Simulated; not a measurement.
Base system: MgSe in the rock salt structure (space group Fm-3m, No. 225; a = 5.508 Å). Axes: x, y, z lie along the cube axes.

Calculations: Kohn–Sham DFT with the PBE functional, run with PAW and 420 eV plane waves, scalar-relativistic without spin-orbit coupling.

Now apply this change: the cell is stretched by 2.00 % along z with no lateral relaxation, atoms relaxed at fixed cell.

Problem. Predict the stress tensor and what it implies for the stiffness.

Solution. Stress of the strained cell less that of the base (GPa, compression positive):
```
  -0.65    0.00    0.00
   0.00   -0.65    0.00
   0.00    0.00   -2.03
```

Then −Δσ_ii/ε with ε = 0.0200 gives secant stiffness values (nonlinear terms included at this strain): C33 ≈ 101 GPa, C13 ≈ 32 GPa and C23 ≈ 32 GPa.

No phonon test of stability was made.
